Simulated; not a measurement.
Worked sum: formation energy of Cu_Al + Mg_Al + V_Al in Al (fcc, Fm-3m)

We look at the formation energy of Cu_Al + Mg_Al + V_Al in Al (fcc, Fm-3m). Reaction: Mg (hcp) + 105 Al (fcc) + Cu (fcc) → cell A.

A: a supercell of 108 sites of Al (fcc, Fm-3m) with one empty Al site amid 10 Al, 1 Cu and 1 Mg; Cu on an Al site (10 Al at 2.69–2.98 Å and 1 Mg at 2.82 Å); Mg on an Al site (10 Al at 2.80–3.09 Å and 1 Cu at 2.82 Å); the closest two of these centres are 2.6 Å apart, the farthest 3.0 Å; spin state with PBE: run without spin.

The program with PAW potentials; structures come from PBE relaxations, nuclei static, no net charge. The program runs with its PAW set soft_1. Other levels take these structures. The lattices are those relaxed with PBE, so at other levels the solids can be strained, which adds to the spread. Larger cells are relaxed from a start prepared with the learned potential CHGNet, on a coarser mesh till forces fall under 0.03 eV/Å, which some starts already meet. A dispersion term (D3(BJ), or D4 for r2SCAN) was computed beside these levels and is taken off wherever the name lacks it. Space groups of crystals are read within 0.01 Å. Mesh and cell size may move defect energies by 0.1 eV or more.

Total energies of the cells in eV, at zero smearing width. They compare only within one column; the weights balance every element.

| cell | atoms | weight | PBE | PBE+D3(BJ) |
|---|---|---|---|---|
| A: Al:Cu_Al + Mg_Al + V_Al | 107 | +1 | -64985.84319 | -65021.63826 |
| Mg (hcp) | 2 | −1/2 | -3847.60560 | -3848.17241 |
| Al (fcc) | 108 | −35/36 | -58049.90435 | -58086.25594 |
| Cu (fcc) | 1 | −1 | -6625.18400 | -6625.76003 |

PBE: (-64985.84319) − 1/2 × (-3847.60560) − 35/36 × (-58049.90435) − (-6625.18400) = 0.551 eV.

PBE+D3(BJ): (-65021.63826) − 1/2 × (-3848.17241) − 35/36 × (-58086.25594) − (-6625.76003) = 0.957 eV.
